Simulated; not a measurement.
Cell and atoms of amorphous Al28O42Cu2:

```xyz
72
Lattice="9.2315 0.0000 0.0000 0.0000 9.2315 0.0000 0.0000 0.0000 9.2315" Properties=species:S:1:pos:R:3 pbc="T T T"
Al     7.6737     0.2819     7.2418
Al     3.0165     4.1747     4.8524
Al     8.2387     9.1323     0.5024
Al     8.5349     8.7344     4.1463
Al     1.5475     8.3781     1.6312
Al     0.3748     6.1698     8.4042
Al     8.9118     3.6325     4.9754
Al     5.4780     8.1284     4.5841
Al     3.1135     6.2732     6.7992
Al     1.3025     8.6642     8.0453
Al     5.9498     2.1636     8.7869
Al     0.5329     5.8153     3.2448
Al     6.9116     4.8042     8.3499
Al     5.4782     7.5999     9.0105
Al     4.0066     0.0402     7.0498
Al     3.6270     6.4453     3.2047
Al     7.9334     6.6113     5.7939
Al     0.6689     1.5390     2.8016
Al     1.4392     1.5539     5.8059
Al     0.5493     3.0151     8.7536
Al     3.5597     0.7848     3.9046
Al     3.5737     3.8756     8.4512
Al     8.1030     3.3380     1.7826
Al     5.9108     0.3998     2.1887
Al     4.7122     3.3301     2.5612
Al     3.2051     1.3512     0.4278
Al     5.8830     5.2364     4.7480
Al     6.6924     5.6095     1.9631
O      8.9030     6.9894     4.2428
O      6.8047     8.8841     3.5851
O      2.2435     0.2895     6.7610
O      0.3049     2.7635     6.4244
O      5.4352     3.8420     8.0845
O      7.8677     3.4968     9.0894
O      8.5908     2.6770     3.4785
O      1.0058     4.7231     9.0218
O      7.0051     8.4546     8.5176
O      9.1478     0.6502     8.2731
O      4.5514     0.9922     8.4085
O      2.7181     2.2476     4.7676
O      8.1116     5.8651     7.4543
O      0.3900     2.4418     1.2669
O      4.3189     2.7506     0.8484
O      3.4025     4.5554     2.9158
O      6.1188     6.8018     5.6255
O      4.8911     1.5826     3.0304
O      0.6318     0.6603     4.4617
O      3.9531     8.2241     3.5989
O      7.6053     4.8401     5.1095
O      2.3471     0.8191     2.3980
O      9.1191     9.1119     2.1799
O      2.3905     8.9804     0.1796
O      5.5951     6.2145     3.2179
O      3.4471     6.0859     5.0048
O      0.2597     7.6478     0.2139
O      1.1278     4.5971     4.4212
O      4.2735     7.5353     7.5862
O      6.7652     1.7231     7.2028
O      3.0775     4.4716     6.7862
O      1.8809     6.8153     2.4845
O      6.3704     3.8699     2.1461
O      4.9424     3.7583     4.6574
O      2.2939     2.4872     8.5706
O      8.4663     5.2371     2.1431
O      4.7276     0.2889     5.4845
O      8.1221     8.4763     5.9462
O      6.3327     6.0569     0.2872
O      6.9841     1.2586     1.0045
O      1.4975     7.0038     7.2575
O      5.1256     8.4048     1.2577
Cu     5.8606     2.5940     5.8201
Cu     2.7975     5.5422     0.7443
```

Level of theory: PBE, scalar-relativistic without spin-orbit coupling (plane waves to 420 eV, PAW).

Preparation: random packing, a CHGNet melt and quench, and a DFT relaxation. O atoms were pushed apart under 1.9 Å during the dynamics, to hinder bonds among them. The hot cell started wider than the set density and was brought back towards it in steps. It is the lowest in DFT energy of 2 quenches. It is a model cell: composition and starting density were chosen by hand, and all elements were melted together. No dispersion term was used. Its density started from a set value of 3.28 and ended at 3.28 g/cm³. Cooling (nominally 340 K/ps over its main leg) ran many orders faster than in experiment, which tends to leave more defects and strain. One small periodic cell is one sample of the glass; other quenches scatter about these values. The volume was free in the relaxation, at fixed shape. Stress components on the final sampling reach 1.7 GPa. On a 2×2×2 Γ-centred mesh force components of up to 0.40 eV/Å stay, since the relaxation ran on the zone centre alone.

Neighbours within Al-Al 2.66 Å, Al-O 2.54 Å, Al-Cu 2.78 Å, O-O 1.58 Å, O-Cu 2.38 Å, Cu-Cu 2.90 Å count as bonded. Two cations that share two anions don't count as bonded, nor two that share one unless they lie closer than Al-Al 2.59 Å, Al-Cu 2.71 Å, Cu-Cu 2.82 Å.

### Question
Give the coordination numbers, mean bond lengths and angles.

### Answer

```yaml
Mean coordination of Al by anions: 4.68 (13 with 4, 11 with 5, 4 with 6); 1 close contacts or bonds to cations besides
Mean coordination of O: 3.21 (1 with 2, 31 with 3, 10 with 4)
Mean coordination of Cu by anions: 2.00 (2 with 2); 1 close contacts or bonds to cations besides
Mean Al-O bond: 1.879 Å (spread 0.140 Å, 131 counted)
Mean O-Cu bond: 2.071 Å (spread 0.202 Å, 4 counted)
Bond angle at Al: mean 106.9°, spread 25.0°
Bond angle at O: mean 113.9°, spread 17.0°
```

### Question
List the pairs of like atoms that count as bonded by the rules above.

### Answer
There are none by these rules.

### Question
What Bader charges do the atoms carry, from a run on the zone centre alone?

### Answer
Means (range): Al +2.52 e (+2.37 to +2.54), O -1.68 e (-1.73 to -1.56), Cu +0.16 e (-0.32 to +0.64).
```csv
atom,charge (e)
Al1,+2.52
Al2,+2.54
Al3,+2.52
Al4,+2.54
Al5,+2.52
Al6,+2.52
Al7,+2.51
Al8,+2.52
Al9,+2.49
Al10,+2.53
Al11,+2.52
Al12,+2.52
Al13,+2.51
Al14,+2.52
Al15,+2.52
Al16,+2.50
Al17,+2.54
Al18,+2.53
Al19,+2.52
Al20,+2.53
Al21,+2.53
Al22,+2.37
Al23,+2.54
Al24,+2.51
Al25,+2.54
Al26,+2.52
Al27,+2.51
Al28,+2.51
O29,-1.69
O30,-1.70
O31,-1.70
O32,-1.67
O33,-1.70
O34,-1.68
O35,-1.69
O36,-1.60
O37,-1.69
O38,-1.70
O39,-1.69
O40,-1.69
O41,-1.71
O42,-1.68
O43,-1.68
O44,-1.65
O45,-1.69
O46,-1.70
O47,-1.69
O48,-1.68
O49,-1.70
O50,-1.69
O51,-1.71
O52,-1.69
O53,-1.72
O54,-1.68
O55,-1.71
O56,-1.69
O57,-1.73
O58,-1.56
O59,-1.71
O60,-1.69
O61,-1.69
O62,-1.58
O63,-1.67
O64,-1.69
O65,-1.68
O66,-1.69
O67,-1.72
O68,-1.70
O69,-1.71
O70,-1.65
Cu71,+0.64
Cu72,-0.32
```
